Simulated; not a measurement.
The parent structure is SnS$_{2}$ in the CdI2 type structure (space group P-3m1, No. 164; a = 3.6695 Å, c = 5.8076 Å; layered, stacked along the Cartesian z axis). Axes: x lies along a and z along c of the hexagonal cell.

The values are results of PBE-D3(BJ) (PAW; 420 eV plane waves; no spin-orbit coupling), earlier PAW set, not measurements.

For the base:

```
Quantity                         Value
-----------------------------  -------
Smallest direct gap            1.70 eV
Band gap                       1.27 eV
Shortest interatomic distance  2.583 Å
```

One thing is altered: uniaxial stress, 0.5 GPa compression along x, with the cell and atoms free to relax against it.

Predict the new smallest direct gap, band gap and shortest interatomic distance.

The smallest direct gap goes up by 0.04 eV (1.70 eV → 1.74 eV); the band gap hardly moves (1.27 eV against 1.28 eV); the shortest interatomic distance shrinks by 0.0036 Å (2.583 Å → 2.580 Å).

Load acts through the strain it causes; cell and atoms are relaxed under it. Beyond what the load breaks, stability against distortions was not tested.
